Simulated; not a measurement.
# Mg_Zn+V_O in wurtzite ZnO

Level of theory: PBE, PAW (plane waves to 420 eV). Cell: 96 sites, 3×2×2 repeats of a cell of 8 atoms; final energies on a 2×2×2 shifted mesh. Sites at the start: the Zn site; O 2.01 Å away, along c. Charged cells carry a point-charge image correction with potential alignment at far atoms. Dielectric constants: PBE linear response of the host. Host gap at this level: 0.74 eV. A cell of this size leaves errors of a few tenths of an eV. PBE underestimates the host's gap, which shifts levels and can delocalise carriers. Spin–orbit coupling is left out. Each state is the lowest found from its start.

Formation energies E_f are given with the Fermi level at the valence-band maximum. Chemical conditions: O-rich (Δμ(O) = 0.00 eV, Δμ(Zn) = -2.85 eV, Δμ(Mg) = -5.37 eV, bounded by rock-salt MgO; only phases computed here count, gases as isolated molecules at 0 K); Zn-rich (Δμ(O) = -2.85 eV, Δμ(Zn) = 0.00 eV, Δμ(Mg) = -2.52 eV, bounded by rock-salt MgO; only phases computed here count, gases as isolated molecules at 0 K). Reference phases: Mg: hcp Mg, O: O2 molecule in a box, Zn: hcp Zn.

The name describes the start; the neighbours show where the atoms ended.

Charges with a result: +2, +1, 0, −1. Others weren't obtained, and one of them could lie lower, also by skipping a charge.

```json
[
 {"charge": "+2", "moment (μB)": "not spin-polarised", "largest move off a lattice site (Å)": "0.78", "neighbours of the last Mg atom of the defect at the end (Å)": "O 1.93, O 1.93, O 1.93, O 2.29, Zn 2.79, Zn 2.79, Zn 2.80", "image correction with alignment (eV)": "0.42", "E_f, O-rich (eV)": "2.62", "E_f, Zn-rich (eV)": "-0.23"},
 {"charge": "+1", "moment (μB)": "1.0", "largest move off a lattice site (Å)": "0.30", "neighbours of the last Mg atom of the defect at the end (Å)": "O 1.93, O 1.93, O 1.93, O 2.91, Zn 3.06, Zn 3.06, Zn 3.06", "image correction with alignment (eV)": "0.09", "E_f, O-rich (eV)": "3.66", "E_f, Zn-rich (eV)": "0.81"},
 {"charge": "0", "moment (μB)": "not spin-polarised", "largest move off a lattice site (Å)": "0.24", "neighbours of the last Mg atom of the defect at the end (Å)": "O 1.95, O 1.96, O 1.96", "image correction with alignment (eV)": "0.00", "E_f, O-rich (eV)": "4.20", "E_f, Zn-rich (eV)": "1.35"},
 {"charge": "−1†", "moment (μB)": "quenched", "largest move off a lattice site (Å)": "0.26", "neighbours of the last Mg atom of the defect at the end (Å)": "O 1.95, O 1.96, O 1.96", "image correction with alignment (eV)": "0.18", "E_f, O-rich (eV)": "–", "E_f, Zn-rich (eV)": "–"}
]
```

† Not settled in this cell, so no level is given: charge −1: a level filled in part, carriers not clearly localised, level within 0.1 eV of a band edge or past it.

Starting moments that weren't kept: charge −1 began with 1 μB and ended with 0.0.

Transition levels above the valence-band maximum: ε(+2/+1) = 1.04 eV; ε(+1/0) = 0.54 eV. Their order is inverted: +1 is never the lowest of the charges with an energy, at any Fermi level, so neither is a thermodynamic level. ε(+2/+1) also lies past the host's gap of 0.74 eV, in the conduction band.

Flagged in the runs: a host whose relaxation on this sampling wasn't shown to rest.

All states together cost very roughly 4 core-hours.
